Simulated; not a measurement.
A 135-atom cell of Ge on the Bi site in Bi2Te3, charge −1, off equilibrium (a step of a relaxation). Method: PBE-D3(BJ), PAW (plane waves to 420 eV). 2×2×1 Γ-centred k-points, no spin polarisation. The relaxation began from host sites, with small random moves.

```
135
Lattice="13.162 0.000 0.000 -6.581 11.399 0.000 0.000 0.000 30.279" Properties=species:S:1:pos:R:3 pbc="T T T"
Ge     0.048     0.023    12.144
Bi     0.009     0.003    18.163
Bi     0.003     2.528     2.015
Bi    -0.006     2.526     8.072
Bi     2.199     1.263    22.203
Bi     2.200     1.261    28.254
Te    -0.002     0.007     0.006
Te     0.006     0.007     6.337
Te     0.006    -0.004    23.948
Te     0.055     2.517    13.831
Te     0.000     2.530    20.195
Te    -0.004     2.532    26.515
Te     2.195     1.258     3.756
Te     2.235     1.253    10.051
Te     2.193     1.260    16.424
Bi    -2.201     3.802    12.111
Bi    -2.201     3.803    18.168
Bi    -2.188     6.337     2.028
Bi    -2.197     6.338     8.077
Bi    -0.006     5.059    22.210
Bi     0.005     5.059    28.256
Te    -2.186     3.803     0.002
Te    -2.200     3.804     6.332
Te    -2.187     3.806    23.942
Te    -2.189     6.340    13.849
Te    -2.186     6.338    20.185
Te    -2.192     6.341    26.525
Te     0.004     5.068     3.749
Te    -0.004     5.060    10.088
Te    -0.003     5.072    16.436
Bi    -4.378     7.598    12.116
Bi    -4.382     7.604    18.158
Bi    -4.382    10.126     2.027
Bi    -4.383    10.139     8.066
Bi    -2.202     8.870    22.209
Bi    -2.190     8.859    28.261
Te    -4.385     7.592     0.005
Te    -4.379     7.597     6.338
Te    -4.379     7.597    23.945
Te    -4.372    10.144    13.793
Te    -4.379    10.135    20.187
Te    -4.391    10.130    26.531
Te    -2.200     8.870     3.751
Te    -2.199     8.860    10.089
Te    -2.194     8.862    16.422
Bi     4.394    -0.006    12.114
Bi     4.393    -0.007    18.166
Bi     4.390     2.527     2.029
Bi     4.381     2.540     8.071
Bi     6.588     1.264    22.203
Bi     6.578     1.258    28.257
Te     4.387    -0.003     0.009
Te     4.389    -0.001     6.328
Te     4.386    -0.008    23.939
Te     4.389     2.526    13.854
Te     4.380     2.536    20.190
Te     4.390     2.541    26.525
Te     6.589     1.263     3.755
Te     6.579     1.275    10.090
Te     6.577     1.274    16.427
Bi     2.191     3.792    12.119
Bi     2.194     3.802    18.155
Bi     2.196     6.331     2.031
Bi     2.195     6.330     8.079
Bi     4.394     5.062    22.214
Bi     4.382     5.072    28.261
Te     2.186     3.797    -0.004
Te     2.191     3.794     6.330
Te     2.191     3.804    23.950
Te     2.187     6.330    13.855
Te     2.197     6.331    20.178
Te     2.203     6.331    26.523
Te     4.385     5.075     3.756
Te     4.395     5.071    10.095
Te     4.384     5.063    16.437
Bi    -0.003     7.591    12.119
Bi    -0.007     7.602    18.159
Bi     0.004    10.130     2.015
Bi     0.005    10.139     8.074
Bi     2.203     8.866    22.209
Bi     2.196     8.871    28.250
Te    -0.007     7.599    -0.006
Te     0.003     7.593     6.331
Te     0.008     7.598    23.947
Te     0.007    10.137    13.852
Te     0.003    10.130    20.178
Te    -0.003    10.140    26.522
Te     2.189     8.871     3.762
Te     2.193     8.868    10.102
Te     2.199     8.864    16.422
Bi     8.778     0.000    12.107
Bi     8.773     0.007    18.168
Bi     8.776     2.535     2.014
Bi     8.783     2.535     8.073
Bi    10.970     1.263    22.217
Bi    10.961     1.270    28.260
Te     8.775    -0.009    -0.002
Te     8.772     0.008     6.333
Te     8.772    -0.002    23.934
Te     8.769     2.539    13.847
Te     8.781     2.536    20.192
Te     8.769     2.540    26.524
Te    10.972     1.272     3.750
Te    11.021     1.294    10.101
Te    10.977     1.265    16.429
Bi     6.576     3.801    12.108
Bi     6.574     3.800    18.169
Bi     6.583     6.325     2.018
Bi     6.582     6.339     8.065
Bi     8.767     5.062    22.206
Bi     8.767     5.069    28.260
Te     6.588     3.806     0.001
Te     6.582     3.808     6.336
Te     6.590     3.800    23.940
Te     6.585     6.325    13.853
Te     6.587     6.326    20.189
Te     6.578     6.324    26.523
Te     8.778     5.073     3.752
Te     8.774     5.061    10.086
Te     8.771     5.058    16.427
Bi     4.394     7.593    12.117
Bi     4.390     7.607    18.160
Bi     4.393    10.133     2.015
Bi     4.385    10.124     8.073
Bi     6.574     8.868    22.204
Bi     6.584     8.863    28.265
Te     4.394     7.605    -0.002
Te     4.394     7.604     6.341
Te     4.391     7.606    23.937
Te     4.358    10.080    13.856
Te     4.388    10.123    20.186
Te     4.390    10.137    26.530
Te     6.577     8.872     3.751
Te     6.587     8.925    10.087
Te     6.590     8.864    16.430
```

Problem. Which atoms (counted from 1) feel the largest forces, and how much energy is released by the end of this relaxation?

Solution. 
| atom | Fx | Fy | Fz | size (eV/Å) |
|---|---|---|---|---|
| Te130 | 0.38 | 0.36 | -0.33 | 0.61 |
| Te10 | -0.21 | -0.27 | -0.24 | 0.42 |
| Te40 | -0.35 | 0.13 | -0.09 | 0.38 |
| Te14 | -0.24 | -0.01 | 0.21 | 0.32 |
| Ge1 | -0.09 | -0.07 | 0.24 | 0.27 |
| Bi16 | 0.18 | -0.17 | 0.09 | 0.26 |
Relaxation lowers the energy by 0.21 eV.
